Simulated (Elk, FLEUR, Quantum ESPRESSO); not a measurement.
**NaCeS2 (P4/mmm, 4 atoms in the cell) computed with different codes at matched settings**

Self-consistent single point.

```
CELL_PARAMETERS angstrom
      4.08533     0.00000     0.00000
      0.00000     4.08533     0.00000
      0.00000     0.00000     5.59656
ATOMIC_POSITIONS crystal
  Na 0.00000 0.00000 0.00000
  Ce 0.50000 0.50000 0.50000
  S  0.00000 0.00000 0.50000
  S  0.50000 0.50000 0.00000
```
Moments meant for the start (each program seeds them in its own way; μB, in the order of the atoms Na Ce S S): 0.0 1.0 0.0 0.0.

All programs got the same cell, k-point mesh and kind of occupations, and the same starting moments (in Elk's words: spinpol = true; swidth = 0.00734986 Ha); potentials, basis and cutoffs are each program's usual ones.

| code | model | size of the net moment (μB/atom) | cutoff |
|---|---|---|---|
| Elk | PBEsol, all-electron FP-LAPW, Elk's shipped species files, APW+lo basis with extra local orbitals | 0.21 | rgkmax 8 |
| Quantum ESPRESSO | PBEsol, SSSP 1.1.2 efficiency (PBE) pseudopotentials | 0.21 | 50 Ry |
| FLEUR | PBEsol, all-electron FLAPW (FLEUR), scalar-relativistic valence | 0.21 | Kmax 4.1 1/bohr |

The spread over the programs that give each value: size of the net moment within 0.00 μB/atom.

The starting cell comes from a database of computed structures (which also holds hypothetical and non-ambient phases and stackings), without a prior relaxation at this level. On Elk's run: Spin-orbit coupling is off. With one magnetic atom in the cell only a parallel order is possible. With U or open f shells several self-consistent states can exist. The f electrons are in the valence without U or exact exchange, which can misplace them near the Fermi level. Spin-orbit terms, which matter for f shells, are left out. Values depend on the basis (sphere radii, cutoffs, local orbitals), which need not be converged.

The programs agree on the net moment to the digits shown. What could still make them differ in other values, and what cannot be compared?

Differences can come from the potentials, where these differ, and from what each basis and cutoff leave unconverged. The zero of total energies and Fermi levels follows the potentials and each program's conventions, so they are not compared here. Elk and FLEUR treat all electrons, but the usual bases taken here (sphere radii, linearisation, local orbitals, empty states) were not tested for convergence, so the values are no reference for the others. Site moments depend on each program's spheres or projections; the total moment of the cell does not.

Left out of this page: unnamed code (with a known weakness of the program).
